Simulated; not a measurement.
## TlBiS2: response to strain

Base system: TlBiS2 (space group R-3m, No. 166).

```xyz
4
Lattice="2.0427 1.1793 7.2320 -2.0427 1.1793 7.2320 0.0000 -2.3587 7.2320" Properties=species:S:1:pos:R:3 pbc="T T T"
Tl     0.0000     0.0000    10.8480
Bi     0.0000     0.0000     0.0000
S      0.0000     0.0000     5.6678
S      0.0000     0.0000    16.0281
```

Strains are applied to the cell and any free atomic positions relax.

Computed with PBEsol, spin-orbit coupling left out.

Notes on the quantities. energy relative to the base: free energy F; pressure: mean of the normal stresses, compression positive.

```csv
case,band gap,energy relative to the base,largest internal atomic displacement,pressure
base,0.15 eV,0 meV/atom,–,0.0 GPa
isotropic strain −3.00 %,zero,+35 meV/atom,0.061 Å,5.3 GPa
isotropic strain −2.40 %,zero,+22 meV/atom,0.050 Å,4.1 GPa
isotropic strain −1.80 %,zero,+12 meV/atom,0.037 Å,2.9 GPa
isotropic strain −1.20 %,zero,+5.3 meV/atom,0.025 Å,1.9 GPa
isotropic strain −0.60 %,0.09 eV,+1.3 meV/atom,0.012 Å,0.90 GPa
```

A case with no gap was solved on a k-mesh chosen for an insulator, which is coarse for it. Spin-orbit coupling, missing from the scalar runs, can matter with Bi and Tl. No phonon test of stability was made. All final runs are without spin polarisation. Gaps under 0.05 eV, about the width of the smearing, are given as zero. A zero or small gap of TlBiS2 can be the functional's error rather than a property of the material.
